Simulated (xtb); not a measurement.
xtb 6.7.1, GFN1-xTB: graphene flake C258H42, 300 atoms. The geometry is a generated start, not checked to be a minimum at this level.

- run flags: --grad
- method: GFN1-xTB
- --acc: 1 (default)
- --etemp (K): 300 (default)
- detailed input (--input): none: broydamp=0.4 (default)
- basis functions: 1116
- valence electrons: 1074

It runs on a single node (AMD EPYC (Zen 5), 96 cores on 1 socket, no SMT, 12 L3 cache groups; 94 cores' worth of CPU time may be used).

Run on 32 threads, 1 BLAS thread, it takes 2.3 s from launch to exit:

```bash
OMP_NUM_THREADS=32 OPENBLAS_NUM_THREADS=1 xtb in.xyz --gfn 1 --grad -P 32 --norestart
```

From its output:

```
          program call               : xtb in.xyz --gfn 1 --grad -P 32 --norestart
          omp threads                :                    32
          :  # basis functions                1116          :
          :  # electrons                      1074          :
          :  Hamiltonian                  GFN1-xTB          :
          :  restarted?                      false          :
          :  electronic temp.          300.0000000     K    :
          :  accuracy                    1.0000000          :
          :  Broyden damping             0.4000000          :
   *** convergence criteria satisfied after 11 iterations ***
...
 SCC (total)                   0 d,  0 h,  0 min,  2.215 sec
 SCC setup                      ...        0 min,  0.001 sec (  0.059%)
 Dispersion                     ...        0 min,  0.009 sec (  0.387%)
 classical contributions        ...        0 min,  0.000 sec (  0.007%)
 integral evaluation            ...        0 min,  0.043 sec (  1.940%)
 iterations                     ...        0 min,  2.054 sec ( 92.742%)
 molecular gradient             ...        0 min,  0.067 sec (  3.037%)
 printout                       ...        0 min,  0.040 sec (  1.827%)
...
 total:
 * wall-time:     0 d,  0 h,  0 min,  2.298 sec
 *  cpu-time:     0 d,  0 h,  0 min,  4.997 sec
 * ratio c/w:     2.174 speedup
 SCF:
 * wall-time:     0 d,  0 h,  0 min,  2.226 sec
 *  cpu-time:     0 d,  0 h,  0 min,  4.245 sec
 * ratio c/w:     1.907 speedup
```

Each time is the median wall time of two to five repeats, run one at a time on the otherwise empty machine; start-up is included. Unless noted, each process is bound to its own block of adjacent cores. The times hold for this build (conda-forge: gfortran, OpenMP (GNU), OpenBLAS with its own threads). Scratch files lie in a memory file system. This build's BLAS runs threads of its own beside OpenMP's, on the same cores; «BLAS threads» counts them.

**Question.** Read the timing block: which change would cut the largest part, on the same cores and with the result kept within 1.0 meV/atom in energy, 10 meV/Å in forces (largest component)?

**Answer.** The largest part is iterations, 88 % of the time from launch to exit. It is 11 iterations of about 0.19 s on 1116 orbitals. One change that relieves it (others may too): going from 32 threads, 1 BLAS thread to 32 threads, 4 BLAS threads, the fastest of the measured ones that keep the result: 2.3 s to 1.3 s (1.8× as fast). The SCC iterations take 2.1 s with 1 and 1 s with 4 BLAS threads. These two results differ by: energy equal as printed, forces (largest component) under 0.001 meV/Å. Others tried: 32 threads, 32 BLAS threads (1.6 s). Repeats scatter by up to 15 %.
